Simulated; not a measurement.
A calculation on PbSe (Cmcm, No. 63, 4 atoms in the cell; start mp-1063670; high-pressure phase) returned equilibrium volume per atom 28.41 Å³/atom, formation enthalpy -0.634 eV/atom.

Question: Which level of theory produced these numbers?
A. r²SCAN
B. PBEsol
C. PBE-D4
D. r²SCAN+rVV10

Answer: D, r²SCAN+rVV10

The others give: PBEsol 27.62 Å³/atom, -0.488 eV/atom; r²SCAN 29.41 Å³/atom, -0.637 eV/atom; PBE-D4 28.06 Å³/atom, -0.521 eV/atom.

Unless a cell is named, each level is at its own relaxed cell (PBE-D4 28.06, PBEsol 27.62, r²SCAN 29.41, r²SCAN+rVV10 28.41 Å³/atom).

Caveats: a distance lies near a switch of the dispersion term, which can move the cell (PBE-D4); the relaxation could not lower the start's symmetry, so the cell can be a saddle point above a distorted one (PBEsol, r²SCAN, PBE-D4, r²SCAN+rVV10). The program's density-functional and Hartree–Fock values are scalar-relativistic unless marked +SOC, with PAW data made under PBE.

A start named mp-… is a Materials Project structure, which need not be a measured phase.
